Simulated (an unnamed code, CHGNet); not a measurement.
# Ladder of methods for the enthalpy of formation of CsCl-type TiCo

Reference value: -0.428 ± 0.009 eV/atom (measured, 298 K, copied from a table, unchecked, not corrected to a static lattice; as tabulated in Wang et al. (2021), doi:10.1038/s41598-021-94550-5).

```json
[
 {"level (code)": "CHGNet 0.3.0", "value (eV/atom)": "-0.464", "difference (eV/atom)": "-0.036"},
 {"level (code)": "LDA (unnamed code)", "value (eV/atom)": "-0.450", "difference (eV/atom)": "-0.022"},
 {"level (code)": "BLYP (unnamed code)", "value (eV/atom)": "-0.400", "difference (eV/atom)": "+0.028"},
 {"level (code)": "PBE (unnamed code)", "value (eV/atom)": "-0.381", "difference (eV/atom)": "+0.047"},
 {"level (code)": "revPBE (unnamed code)", "value (eV/atom)": "-0.358", "difference (eV/atom)": "+0.070"},
 {"level (code)": "PBE-D4 (unnamed code)", "value (eV/atom)": "-0.376", "difference (eV/atom)": "+0.052"},
 {"level (code)": "PBEsol-D3(BJ) (unnamed code)", "value (eV/atom)": "-0.440", "difference (eV/atom)": "-0.012"},
 {"level (code)": "r²SCAN (unnamed code)", "value (eV/atom)": "-0.271", "difference (eV/atom)": "+0.157"},
 {"level (code)": "r²SCAN-D4 (unnamed code)", "value (eV/atom)": "-0.268", "difference (eV/atom)": "+0.160"},
 {"level (code)": "r²SCAN+rVV10 (unnamed code)", "value (eV/atom)": "-0.273", "difference (eV/atom)": "+0.155"},
 {"level (code)": "B3LYP (VWN-RPA form) (unnamed code)", "value (eV/atom)": "-0.182", "difference (eV/atom)": "+0.246"},
 {"level (code)": "PBE0 (unnamed code)", "value (eV/atom)": "-0.035", "difference (eV/atom)": "+0.393"}
]
```

Once the reference is moved by up to 0.100 eV/atom (a margin picked here for doubts on the reference and the settings, and for temperature and zero-point motion) and values within 0.010 eV/atom count as equal, the nearest can be PBEsol-D3(BJ) (-0.012 eV/atom), LDA (-0.022 eV/atom), BLYP (+0.028 eV/atom), CHGNet 0.3.0 (-0.036 eV/atom), PBE (+0.047 eV/atom), PBE-D4 (+0.052 eV/atom) or revPBE (+0.070 eV/atom). Farthest off among them: PBE0 (+0.393 eV/atom).

The measured value isn't corrected to a static lattice, so vibrations enter the comparison.  B3LYP (VWN-RPA form), PBE0: the run has no spin polarisation, so it can have missed a magnetic state. Each level is taken at its own relaxed cell. Cutoffs and k meshes differ between the levels. The unnamed code's density-functional and Hartree–Fock values are scalar-relativistic unless marked +SOC, with PAW data made under PBE.

Machine-learned potentials (CHGNet 0.3.0) are trained on DFT data: a solid inside that data is no test of them.

Differences are worked out from the printed values.

The unnamed code is a first-principles code.
